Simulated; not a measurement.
Starting structure for H2O on the 1x1 (101) surface of anatase TiO2 (cut with top plane O), one in a 2x1 cell, started at the site 'top O'.

Host crystal: anatase TiO2, with a band gap (PBE, scalar-relativistic without spin-orbit coupling).

```xyz
39
Lattice="7.5975 0.0000 0.0000 1.8994 5.2090 0.0000 0.0000 0.0000 28.5000" Properties=species:S:1:pos:R:3 pbc="T T T"
O      1.8994     2.2734     9.5548
O      5.6981     2.2734     9.5548
Ti     1.8994     3.8696    10.4672
Ti     5.6981     3.8696    10.4672
O      3.7988     4.3968    10.2347
O      7.5975     4.3968    10.2347
O      3.7988     0.6610    10.9426
O      7.5975     0.6610    10.9426
Ti     1.8994     1.0646    10.9433
Ti     5.6981     1.0646    10.9433
O      1.8994     2.8956    11.9562
O      5.6981     2.8956    11.9562
O      1.8994     0.6402    13.0347
O      5.6981     0.6402    13.0347
Ti     1.8994     2.3918    13.9586
Ti     5.6982     2.3918    13.9586
O      3.7988     2.8112    14.0001
O      7.5975     2.8112    14.0001
O      1.8994     4.3244    14.4999
O      5.6981     4.3244    14.4999
Ti     3.7987     4.7437    14.5414
Ti     7.5975     4.7437    14.5414
O      1.8994     1.2863    15.4653
O      5.6981     1.2863    15.4653
O      3.7987     4.2399    16.5438
O      7.5975     4.2399    16.5438
Ti     1.8994     0.8619    17.5567
Ti     5.6981     0.8619    17.5567
O      3.7988     1.2655    17.5574
O      7.5975     1.2655    17.5574
O      1.8994     2.7387    18.2653
O      5.6981     2.7387    18.2653
Ti     3.7988     3.2660    18.0328
Ti     7.5975     3.2660    18.0328
O      3.7988     4.8621    18.9452
O      7.5975     4.8621    18.9452
O      3.7988     4.8621    20.5852
H      4.3988     5.6321    20.7352
H      4.3988     4.0921    20.7352
```

All values below come from PBE with D3(BJ) dispersion (plane waves to 420 eV, PAW).

Slab: 39 atoms, 9.4 Å thick at the start under the adsorbate (thin: gaps and levels are the slab's own); k 3x4x1, smearing 0.01 eV, dipole-corrected; 14 atoms held, the rest relaxed; no symmetry held; no spin, no spin-orbit, no U. Held atoms (counted from 1): 1, 2, 3, 4, 5, 6, 7, 8, 9, 10, 11, 12, 13, 14.

Which atoms move most when this structure relaxes, how far, and what energy is gained?

the energy falls by 4.23 eV. At the end it is bonded to Ti. In D3-corrected PBE it is, or lies within 0.03 eV of, the lowest of the starts that converged. Moves over a fifth of the largest (Å, atoms counted from 1):

| atom | Δx | Δy | Δz |
|---|---|---|---|
| H38 | 0.19 | -4.03 | -0.56 |
| H39 | -1.34 | -2.60 | -0.63 |
| O37 | -0.01 | -2.71 | -0.43 |

Path of the relaxation:

| step | E − E_final (eV) | largest force component (eV/Å) |
|---|---|---|
| 1 | 4.228 | 9.577 |
| 9 | 0.705 | 0.492 |
| 17 | 0.537 | 0.448 |
| 25 | 0.248 | 0.224 |
| 33 | 0.109 | 0.254 |
| 44 | 0.075 | 0.064 |
| 53 | 0.008 | 0.193 |
| 61 | 0.000 | 0.017 |
